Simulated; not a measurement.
A frame of ab initio MD of a melt of Hf39O80 on germanium (001) on one leg of its quench (3200 K at the leg's start), 742 fs into this leg, kinetic temperature 2977 K, at a set volume with crystal atoms held. The leg lasts 0.7 ps and starts with fresh velocities, so the frame isn't in equilibrium. It is a model cell: composition and starting density were chosen by hand.

```yaml
crystal:
  lattice:
    - [11.52000, 0.00000, 0.00000]
    - [0.00000, 11.52000, 0.00000]
    - [0.00000, 0.00000, 23.54252]
  atoms:
    - { symbol: Ge, position: [0.12500, 0.37500, 0.01274] }
    - { symbol: Ge, position: [0.37500, 0.12500, 0.01274] }
    - { symbol: Ge, position: [0.12500, 0.87500, 0.01274] }
    - { symbol: Ge, position: [0.37500, 0.62500, 0.01274] }
    - { symbol: Ge, position: [0.62500, 0.37500, 0.01274] }
    - { symbol: Ge, position: [0.87500, 0.12500, 0.01274] }
    - { symbol: Ge, position: [0.62500, 0.87500, 0.01274] }
    - { symbol: Ge, position: [0.87500, 0.62500, 0.01274] }
    - { symbol: Ge, position: [0.00000, 0.00000, 0.07391] }
    - { symbol: Ge, position: [0.25000, 0.25000, 0.07391] }
    - { symbol: Ge, position: [0.00000, 0.50000, 0.07391] }
    - { symbol: Ge, position: [0.25000, 0.75000, 0.07391] }
    - { symbol: Ge, position: [0.50000, 0.00000, 0.07391] }
    - { symbol: Ge, position: [0.75000, 0.25000, 0.07391] }
    - { symbol: Ge, position: [0.50000, 0.50000, 0.07391] }
    - { symbol: Ge, position: [0.75000, 0.75000, 0.07391] }
    - { symbol: Ge, position: [0.12500, 0.12500, 0.13507] }
    - { symbol: Ge, position: [0.37500, 0.37500, 0.13507] }
    - { symbol: Ge, position: [0.12500, 0.62500, 0.13507] }
    - { symbol: Ge, position: [0.37500, 0.87500, 0.13507] }
    - { symbol: Ge, position: [0.62500, 0.12500, 0.13507] }
    - { symbol: Ge, position: [0.87500, 0.37500, 0.13507] }
    - { symbol: Ge, position: [0.62500, 0.62500, 0.13507] }
    - { symbol: Ge, position: [0.87500, 0.87500, 0.13507] }
    - { symbol: Ge, position: [0.00000, 0.25000, 0.19624] }
    - { symbol: Ge, position: [0.25000, 0.00000, 0.19624] }
    - { symbol: Ge, position: [0.00000, 0.75000, 0.19624] }
    - { symbol: Ge, position: [0.25000, 0.50000, 0.19624] }
    - { symbol: Ge, position: [0.50000, 0.25000, 0.19624] }
    - { symbol: Ge, position: [0.75000, 0.00000, 0.19624] }
    - { symbol: Ge, position: [0.50000, 0.75000, 0.19624] }
    - { symbol: Ge, position: [0.75000, 0.50000, 0.19624] }
    - { symbol: Ge, position: [0.12500, 0.37500, 0.25741] }
    - { symbol: Ge, position: [0.37500, 0.12500, 0.25741] }
    - { symbol: Ge, position: [0.12500, 0.87500, 0.25741] }
    - { symbol: Ge, position: [0.37500, 0.62500, 0.25741] }
    - { symbol: Ge, position: [0.62500, 0.37500, 0.25741] }
    - { symbol: Ge, position: [0.87500, 0.12500, 0.25741] }
    - { symbol: Ge, position: [0.62500, 0.87500, 0.25741] }
    - { symbol: Ge, position: [0.87500, 0.62500, 0.25741] }
    - { symbol: Ge, position: [0.00000, 0.00000, 0.31857] }
    - { symbol: Ge, position: [0.25000, 0.25000, 0.31857] }
    - { symbol: Ge, position: [0.00000, 0.50000, 0.31857] }
    - { symbol: Ge, position: [0.25000, 0.75000, 0.31857] }
    - { symbol: Ge, position: [0.50000, 0.00000, 0.31857] }
    - { symbol: Ge, position: [0.75000, 0.25000, 0.31857] }
    - { symbol: Ge, position: [0.50000, 0.50000, 0.31857] }
    - { symbol: Ge, position: [0.75000, 0.75000, 0.31857] }
    - { symbol: Ge, position: [0.12500, 0.12500, 0.37974] }
    - { symbol: Ge, position: [0.37500, 0.37500, 0.37974] }
    - { symbol: Ge, position: [0.12500, 0.62500, 0.37974] }
    - { symbol: Ge, position: [0.37500, 0.87500, 0.37974] }
    - { symbol: Ge, position: [0.62500, 0.12500, 0.37974] }
    - { symbol: Ge, position: [0.87500, 0.37500, 0.37974] }
    - { symbol: Ge, position: [0.62500, 0.62500, 0.37974] }
    - { symbol: Ge, position: [0.87500, 0.87500, 0.37974] }
    - { symbol: Hf, position: [0.84171, 0.21678, 0.75414] }
    - { symbol: Hf, position: [0.43010, 0.66950, 0.77516] }
    - { symbol: Hf, position: [0.59568, 0.43872, 0.71420] }
    - { symbol: Hf, position: [0.81770, 0.05694, 0.90832] }
    - { symbol: Hf, position: [0.51582, 0.11235, 0.91334] }
    - { symbol: Hf, position: [0.44503, 0.30848, 0.50871] }
    - { symbol: Hf, position: [0.98744, 0.44060, 0.69927] }
    - { symbol: Hf, position: [0.93248, 0.86709, 0.77382] }
    - { symbol: Hf, position: [0.18734, 0.20318, 0.57790] }
    - { symbol: Hf, position: [0.16712, 0.19470, 0.71927] }
    - { symbol: Hf, position: [0.34381, 0.85245, 0.89409] }
    - { symbol: Hf, position: [0.53339, 0.01341, 0.53659] }
    - { symbol: Hf, position: [0.73362, 0.73642, 0.84596] }
    - { symbol: Hf, position: [0.33241, 0.00995, 0.76817] }
    - { symbol: Hf, position: [0.08389, 0.06241, 0.82571] }
    - { symbol: Hf, position: [0.31718, 0.33972, 0.93396] }
    - { symbol: Hf, position: [0.87515, 0.50711, 0.92507] }
    - { symbol: Hf, position: [0.94308, 0.32187, 0.51300] }
    - { symbol: Hf, position: [0.53335, 0.59643, 0.92106] }
    - { symbol: Hf, position: [0.53547, 0.94074, 0.66260] }
    - { symbol: Hf, position: [0.26477, 0.59553, 0.49231] }
    - { symbol: Hf, position: [0.52828, 0.50824, 0.58283] }
    - { symbol: Hf, position: [0.00128, 0.70880, 0.62494] }
    - { symbol: Hf, position: [0.71992, 0.78697, 0.55130] }
    - { symbol: Hf, position: [0.35575, 0.41231, 0.80651] }
    - { symbol: Hf, position: [0.30177, 0.06992, 0.46383] }
    - { symbol: Hf, position: [0.03348, 0.77845, 0.90231] }
    - { symbol: Hf, position: [0.32623, 0.75041, 0.64965] }
    - { symbol: Hf, position: [0.83332, 0.03116, 0.48860] }
    - { symbol: Hf, position: [0.24992, 0.48425, 0.64345] }
    - { symbol: Hf, position: [0.97758, 0.66870, 0.48227] }
    - { symbol: Hf, position: [0.49361, 0.19050, 0.70562] }
    - { symbol: Hf, position: [0.72319, 0.24710, 0.58910] }
    - { symbol: Hf, position: [0.05538, 0.33026, 0.88106] }
    - { symbol: Hf, position: [0.11374, 0.58617, 0.79217] }
    - { symbol: Hf, position: [0.73095, 0.49315, 0.47562] }
    - { symbol: Hf, position: [0.92070, 0.06003, 0.62817] }
    - { symbol: Hf, position: [0.69757, 0.71572, 0.70129] }
    - { symbol: Hf, position: [0.14639, 0.90456, 0.56085] }
    - { symbol: O, position: [0.64133, 0.81331, 0.64026] }
    - { symbol: O, position: [0.52298, 0.01184, 0.73398] }
    - { symbol: O, position: [0.51193, 0.10449, 0.62538] }
    - { symbol: O, position: [0.22825, 0.29259, 0.64592] }
    - { symbol: O, position: [0.90133, 0.71016, 0.86587] }
    - { symbol: O, position: [0.71650, 0.59251, 0.90264] }
    - { symbol: O, position: [0.90558, 0.19081, 0.58747] }
    - { symbol: O, position: [0.29725, 0.93179, 0.51173] }
    - { symbol: O, position: [0.95791, 0.16134, 0.90405] }
    - { symbol: O, position: [0.76502, 0.90371, 0.87637] }
    - { symbol: O, position: [0.07841, 0.76108, 0.53065] }
    - { symbol: O, position: [0.17904, 0.43171, 0.73573] }
    - { symbol: O, position: [0.33951, 0.16936, 0.55004] }
    - { symbol: O, position: [0.38707, 0.65087, 0.45774] }
    - { symbol: O, position: [0.71628, 0.64473, 0.49533] }
    - { symbol: O, position: [0.45386, 0.96938, 0.88621] }
    - { symbol: O, position: [0.49161, 0.48086, 0.17468] }
    - { symbol: O, position: [0.97086, 0.74027, 0.72162] }
    - { symbol: O, position: [0.42569, 0.34176, 0.72002] }
    - { symbol: O, position: [0.16084, 0.01241, 0.72839] }
    - { symbol: O, position: [0.79933, 0.11508, 0.66815] }
    - { symbol: O, position: [0.74947, 0.04618, 0.56049] }
    - { symbol: O, position: [0.22582, 0.37446, 0.85872] }
    - { symbol: O, position: [0.22864, 0.96469, 0.84207] }
    - { symbol: O, position: [0.00560, 0.75659, 0.99309] }
    - { symbol: O, position: [0.77244, 0.36000, 0.68901] }
    - { symbol: O, position: [0.28679, 0.58442, 0.81863] }
    - { symbol: O, position: [0.72517, 0.06556, 0.42810] }
    - { symbol: O, position: [0.68882, 0.12941, 0.88150] }
    - { symbol: O, position: [0.32831, 0.25223, 0.44413] }
    - { symbol: O, position: [0.90104, 0.34620, 0.94262] }
    - { symbol: O, position: [0.77946, 0.86339, 0.74055] }
    - { symbol: O, position: [0.96917, 0.54887, 0.54978] }
    - { symbol: O, position: [0.90051, 0.27580, 0.83201] }
    - { symbol: O, position: [0.16718, 0.79484, 0.65442] }
    - { symbol: O, position: [0.96582, 0.51682, 0.76859] }
    - { symbol: O, position: [0.15067, 0.05582, 0.52260] }
    - { symbol: O, position: [0.10148, 0.33895, 0.53764] }
    - { symbol: O, position: [0.36112, 0.90021, 0.69721] }
    - { symbol: O, position: [0.52658, 0.48544, 0.79044] }
    - { symbol: O, position: [0.64852, 0.55690, 0.65779] }
    - { symbol: O, position: [0.53199, 0.70609, 0.86139] }
    - { symbol: O, position: [0.44787, 0.47824, 0.88060] }
    - { symbol: O, position: [0.41465, 0.43670, 0.62867] }
    - { symbol: O, position: [0.58895, 0.20839, 0.53353] }
    - { symbol: O, position: [0.74290, 0.50470, 0.39158] }
    - { symbol: O, position: [0.72115, 0.62186, 0.77359] }
    - { symbol: O, position: [0.64683, 0.23392, 0.73813] }
    - { symbol: O, position: [0.10835, 0.74416, 0.83272] }
    - { symbol: O, position: [0.41270, 0.70140, 0.94779] }
    - { symbol: O, position: [0.79083, 0.35638, 0.54129] }
    - { symbol: O, position: [0.97140, 0.93108, 0.87164] }
    - { symbol: O, position: [0.03130, 0.50609, 0.86970] }
    - { symbol: O, position: [0.29651, 0.49303, 0.99517] }
    - { symbol: O, position: [0.16720, 0.23127, 0.94039] }
    - { symbol: O, position: [0.17906, 0.86707, 0.93642] }
    - { symbol: O, position: [0.51065, 0.73138, 0.70799] }
    - { symbol: O, position: [0.86466, 0.82484, 0.51039] }
    - { symbol: O, position: [0.95388, 0.04679, 0.75435] }
    - { symbol: O, position: [0.07635, 0.54808, 0.65076] }
    - { symbol: O, position: [0.97655, 0.69888, 0.39906] }
    - { symbol: O, position: [0.88609, 0.43115, 0.45802] }
    - { symbol: O, position: [0.09718, 0.07934, 0.62980] }
    - { symbol: O, position: [0.15805, 0.21004, 0.80575] }
    - { symbol: O, position: [0.01058, 0.27662, 0.72281] }
    - { symbol: O, position: [0.57778, 0.41435, 0.50792] }
    - { symbol: O, position: [0.53896, 0.65732, 0.57000] }
    - { symbol: O, position: [0.30227, 0.61008, 0.70371] }
    - { symbol: O, position: [0.83643, 0.73075, 0.62520] }
    - { symbol: O, position: [0.99907, 0.90589, 0.61933] }
    - { symbol: O, position: [0.36531, 0.45059, 0.52262] }
    - { symbol: O, position: [0.41367, 0.23020, 0.86392] }
    - { symbol: O, position: [0.28669, 0.63491, 0.58244] }
    - { symbol: O, position: [0.36101, 0.82094, 0.80409] }
    - { symbol: O, position: [0.43701, 0.89885, 0.59924] }
    - { symbol: O, position: [0.45943, 0.07329, 0.46668] }
    - { symbol: O, position: [0.91928, 0.16847, 0.47615] }
    - { symbol: O, position: [0.33898, 0.15651, 0.73887] }
    - { symbol: O, position: [0.59053, 0.29915, 0.64045] }
    - { symbol: O, position: [0.62399, 0.89726, 0.50024] }
```

Calculation: PBE, scalar-relativistic without spin-orbit coupling (plane waves to 420 eV, PAW). Sampling: the zone centre alone; Fermi-Dirac width 0.1 eV; no spin polarisation. One k-point is coarse where levels lie close to the Fermi energy, as here: forces can move by some tenths of an eV/Å on a denser mesh.

Q: What forces act on the atoms?

A: 
```csv
atom,Fx,Fy,Fz
Ge1,0.25,0.48,-0.27
Ge2,0.28,0.29,-0.64
Ge3,-0.16,-1.18,0.91
Ge4,-0.80,-0.26,2.50
Ge5,-0.22,-0.03,-0.67
Ge6,-0.35,-0.05,0.70
Ge7,0.21,0.35,-0.57
Ge8,0.79,1.63,2.42
Ge9,-0.19,0.79,-0.14
Ge10,-0.04,-0.38,-0.36
Ge11,-0.34,0.22,0.47
Ge12,0.17,0.20,0.07
Ge13,0.37,-0.18,0.13
Ge14,-0.04,0.14,-0.08
Ge15,0.96,-0.07,0.10
Ge16,-0.07,0.46,-0.09
Ge17,0.08,-0.13,0.10
Ge18,0.39,1.04,0.95
Ge19,-0.03,-0.15,0.08
Ge20,-0.12,0.06,0.05
Ge21,0.08,-0.07,0.10
Ge22,0.07,0.05,0.07
Ge23,-0.34,-0.41,0.28
Ge24,0.08,-0.29,0.03
Ge25,-0.03,0.08,0.04
Ge26,0.08,-0.17,0.09
Ge27,0.02,-0.01,0.02
Ge28,-0.32,0.00,0.01
Ge29,0.16,-0.29,-0.06
Ge30,-0.12,0.11,-0.02
Ge31,0.26,0.16,0.02
Ge32,0.05,0.03,-0.02
Ge33,-0.06,0.01,-0.04
Ge34,-0.16,0.04,0.11
Ge35,-0.04,0.20,0.01
Ge36,-0.33,-0.44,-0.08
Ge37,-0.12,0.33,-0.25
Ge38,0.21,-0.15,-0.03
Ge39,0.14,0.01,-0.08
Ge40,0.01,0.00,-0.01
Ge41,0.17,0.01,-0.24
Ge42,-0.17,0.04,-0.17
Ge43,0.56,-0.24,-0.18
Ge44,0.22,0.18,-0.02
Ge45,0.18,-0.55,0.04
Ge46,-0.33,-0.41,-0.01
Ge47,0.73,0.29,-0.38
Ge48,-0.02,0.31,-0.35
Ge49,0.36,-0.31,-0.22
Ge50,-1.55,-0.72,0.55
Ge51,-0.13,-0.29,0.36
Ge52,-0.70,0.56,0.13
Ge53,-1.01,1.11,-0.69
Ge54,0.14,0.67,-1.49
Ge55,-0.48,0.08,-0.35
Ge56,0.21,-0.18,0.45
Hf57,-1.99,0.80,-1.23
Hf58,-0.26,0.62,2.08
Hf59,2.01,-4.07,-1.02
Hf60,3.33,-1.80,0.28
Hf61,0.56,3.27,-1.55
Hf62,-1.61,-4.70,-1.56
Hf63,-1.88,-1.43,0.61
Hf64,-0.56,-0.41,-1.24
Hf65,-2.88,-1.07,-1.41
Hf66,-0.55,-0.64,-2.11
Hf67,-1.97,-1.68,-2.35
Hf68,-1.80,2.31,1.45
Hf69,-0.82,-0.97,0.90
Hf70,-0.08,-8.66,-0.44
Hf71,-0.69,-0.93,1.59
Hf72,-0.76,-0.79,0.06
Hf73,-0.72,-1.04,-3.44
Hf74,2.72,-2.80,1.58
Hf75,2.34,-3.34,-0.27
Hf76,-1.91,-0.36,-0.83
Hf77,1.05,-1.58,1.93
Hf78,2.24,-2.27,-0.62
Hf79,0.49,1.56,0.81
Hf80,-1.77,-1.59,0.22
Hf81,2.01,-0.10,-0.89
Hf82,-4.34,-0.18,0.13
Hf83,-0.55,1.96,1.98
Hf84,1.58,1.89,-0.59
Hf85,-0.91,-2.36,-2.07
Hf86,1.58,-0.63,1.50
Hf87,-1.93,-0.27,1.90
Hf88,5.34,-0.35,-3.58
Hf89,-3.29,-4.27,4.14
Hf90,-2.10,-3.89,0.92
Hf91,0.27,0.51,1.54
Hf92,-3.00,-2.99,0.65
Hf93,2.32,-4.46,0.79
Hf94,1.44,-1.33,-1.30
Hf95,1.64,2.61,1.58
O96,1.31,1.98,-2.87
O97,-1.04,2.76,4.09
O98,0.85,-2.20,1.16
O99,-0.56,1.06,1.44
O100,-2.79,-1.15,-1.23
O101,0.10,0.10,0.03
O102,0.78,5.86,-4.06
O103,0.55,-2.87,0.69
O104,1.79,-2.19,-1.18
O105,-1.41,-2.39,-1.30
O106,1.07,-0.34,0.25
O107,-0.16,0.56,-0.10
O108,1.15,0.94,-0.70
O109,0.34,1.04,-0.91
O110,1.22,2.98,1.70
O111,0.87,0.56,-0.07
O112,0.12,-0.47,-0.17
O113,1.27,-0.03,-0.11
O114,-0.10,2.87,2.70
O115,1.56,2.14,3.24
O116,-3.25,1.64,4.28
O117,-0.27,-0.11,0.69
O118,0.58,0.95,1.45
O119,-0.35,1.89,-0.21
O120,0.42,0.28,-1.09
O121,3.79,1.17,1.45
O122,0.74,-0.99,-1.49
O123,0.51,-0.58,0.66
O124,-4.56,1.69,0.19
O125,1.22,1.20,0.04
O126,0.69,2.70,-0.13
O127,-0.55,-0.91,1.35
O128,-0.24,2.14,-1.64
O129,-0.02,0.48,-3.87
O130,-0.31,-0.40,-2.07
O131,-0.52,0.04,-0.84
O132,-2.74,1.91,0.00
O133,1.83,-0.94,1.07
O134,-0.46,0.02,0.42
O135,-1.57,1.76,-2.03
O136,-0.73,-0.14,0.33
O137,0.89,1.61,-2.97
O138,-1.70,-1.63,1.85
O139,-2.50,1.00,1.51
O140,0.52,-1.36,0.00
O141,-0.04,-0.63,-0.19
O142,-0.46,1.91,0.81
O143,0.25,0.15,2.66
O144,1.31,-1.25,-2.24
O145,-2.39,2.89,-0.74
O146,-1.53,3.57,-0.37
O147,1.70,0.62,-1.49
O148,-0.17,0.35,0.88
O149,-0.29,-1.87,-1.94
O150,0.97,1.85,-1.17
O151,1.37,-0.32,0.43
O152,0.24,-0.54,1.21
O153,0.39,0.25,-0.13
O154,-0.48,-0.20,2.14
O155,-0.02,0.39,-0.41
O156,-0.22,0.80,0.02
O157,2.07,1.15,-2.76
O158,2.68,3.47,0.45
O159,-1.09,-0.63,0.13
O160,-1.53,-0.80,-0.75
O161,2.36,2.78,-0.46
O162,0.39,4.41,-0.72
O163,0.88,0.70,-0.15
O164,-1.16,-0.95,-0.02
O165,-0.36,-3.31,-2.23
O166,-1.87,1.65,0.37
O167,0.86,-0.23,2.07
O168,-0.93,-0.65,0.47
O169,0.81,-1.16,1.29
O170,-0.42,-0.87,-1.85
O171,4.30,-0.39,-0.16
O172,0.76,1.07,-0.45
O173,-1.61,3.06,-0.49
O174,0.10,2.23,-0.25
O175,1.27,-1.59,1.09
```
(forces in eV/Å)
